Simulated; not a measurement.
# BaTiO3: energy against volume

BaTiO3 (cubic perovskite, Pm-3m, 12.182 Å³/atom at rest, cube axes along x, y and z) under an equal strain ε along all three axes. LDA in a plane-wave DFT program (PAW, default set), 420 eV, 8×8×8 Γ-centred mesh, Fermi-Dirac smearing 0.05 eV; ions are relaxed within the symmetry of each cell.

Here V stands for volume and E for E less E0.

| volume (Å³/atom) | E less E0 (meV/atom) | pressure (GPa) |
|---|---|---|
| 11.118 | ? | ? |
| 11.536 | 23.08 | 12.03 |
| 11.749 | 10.08 | 7.67 |
| 11.964 | 2.45 | 3.67 |
| 12.182 | 0.00 | -0.01 |
| 12.403 | 2.41 | -3.38 |
| 12.626 | 9.33 | -6.47 |
| 12.852 | 20.41 | -9.29 |

The 7 complete rows are fitted with the third-order Birch-Murnaghan form, a cubic in V^(-2/3), E against V. With u = V^(-2/3) - 0.189, the rows have u = 0.006868, 0.004493, 0.002168, -0.000119, -0.002370, -0.004574, -0.006742. Least squares gives E = 0.033 + 104.78·u + 468913·u² + 700514·u³. Residuals (row less fit): -0.018, 0.047, -0.021, -0.027, 0.001, 0.033, -0.016; standard error 0.041 (degrees of freedom: 3). Its minimum lies at u = -0.000112, so V0 = (0.188888)^(-3/2) = 12.18. There d²E/du² = 937400 and d³E/du³ = 4203000, so B0 = (4/9) × 12.18^(-7/3) × 937400 × 0.160218 = 196 GPa (the last factor turns the table's units into GPa).

### Question
What does the fit predict for E at V = 11.118, and how far is the calculated value from it?

### Answer
u = 0.011747, so E = 0.033 + 104.78 × 0.011747 + 468913 × 0.011747² + 700514 × 0.011747³ = 67.106 meV/atom. The calculation gives 66.91 meV/atom, 0.196 meV/atom below the prediction (0.3 % of the range of E in the table). The row lies outside the fitted rows, so this is an extrapolation. From the scatter of the fitted rows alone, a prediction at this place has a standard error of 0.304 meV/atom, so the miss is 0.6 times that.

The primitive cell can neither tilt nor turn polar against its symmetry, as such crystals can under strain. Other structures, which can take over under pressure, weren't tried. BaTiO3 is here the ideal cubic form; the compound distorts at low or room temperature. Rows are the converged runs of the series near zero and its far end; series whose fitted rows scatter by over a few per cent of the range, as at a crossing or softening among them, aren't shown in this form.
